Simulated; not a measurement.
The parent structure is MgTe in the wurtzite structure (space group P6_3mc, No. 186; a = 4.608 Å, c = 7.501 Å).

Perturbation: hydrostatic tension (P = −1 GPa).

Levels (PAW): PBE (420 eV, no spin-orbit coupling); PBE+SOC (420 eV, noncollinear with spin-orbit coupling).

The geometry is relaxed with PBE.

| Item | Value |
|---|---|
| PBE valence-band top at Γ | 0.00, -0.01, -0.01 eV |
| PBE width of the top valence band | 1.25 eV |
| PBE band gap | 2.23 eV |

What does PBE+SOC give at this geometry for the valence-band top at Γ, width of the top valence band, electron mass and band gap?

The valence-band top at Γ (three highest Kramers pairs, from the VBM) goes from 0.00, -0.01, -0.01 eV to 0.00, 0.00, -0.48 eV (the third pair comes from the next valence bands, which PBE puts 0.45 eV below the top at Γ, so 0.48 eV is not the spin-orbit splitting; the split-off band lies deeper); the width of the top valence band increases by 0.09 eV, from 1.25 eV to 1.34 eV; the electron mass (principal values) amounts to 0.15, 0.17, 0.17 mₑ; the band gap shrinks by 0.26 eV, from 2.23 eV to 1.97 eV.

The other levels were not relaxed again; they use the same geometry. Differences between runs with and without spin-orbit coupling are approximate. With Te present, leaving out spin-orbit coupling can shift gaps and masses markedly. Masses are band curvatures over ±0.01 Å⁻¹ around the edge. Relaxations can't break the symmetry they start with, and stability was not tested.
